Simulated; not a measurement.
MgO under load (space group I4/mmm), PBE, rigid bands. Condition of this run: uniaxial stress along [001] of 15 GPa (compression positive) (the target of the relaxation). Band gap 4.89 eV, N_c = 5.65e18 cm⁻³ and N_v = 1.52e20 cm⁻³ at 300 K, conductivity masses along x (a = (0.00, 2.13, 2.01) Å; b = (2.13, 0.00, 2.01) Å; c = (2.13, 2.13, 0.00) Å) of 0.349 mₑ (electrons) and 2.00 mₑ (holes). Take k_BT = 0.02585 eV.

Problem. A film of it is 2 nm thick, with its normal along the direction named. Estimate the confinement energies in an infinite well.

Solution. ħ²π²/(2m t²) = 0.376 eV·nm²/(m/mₑ × t²) gives 269 meV for electrons and 47.0 meV for holes, so the gap would widen to about 5.21 eV. Finite barriers and nonparabolic bands lower this, and with several valleys or bands the heaviest mass along the normal sets the lowest level, not this average.

Problem. What thermal injection velocity √(2k_BT/πm) limits a ballistic channel along the direction named?

Solution. 9.11e6 cm/s for electrons and 3.80e6 cm/s for holes, a ratio of √(m_h/m_e) = 2.39, for dilute carriers.

Problem. Find the intrinsic carrier density and the intrinsic Fermi level.

Solution. n_i = √(N_c N_v) exp(−E_g/2k_BT) = 2.93e19 × exp(−94.58) = 2.5e-22 cm⁻³. The level lies (k_BT/2) ln(N_v/N_c) = 43 meV from mid-gap (positive towards the conduction band). Each 0.1 eV added to the gap lowers n_i by a factor of 6.9.

Rigid bands with the computed gap; masses take one relaxation time for all states. Spin-orbit coupling is left out. Geometry: cell and atoms relaxed with PBEsol.
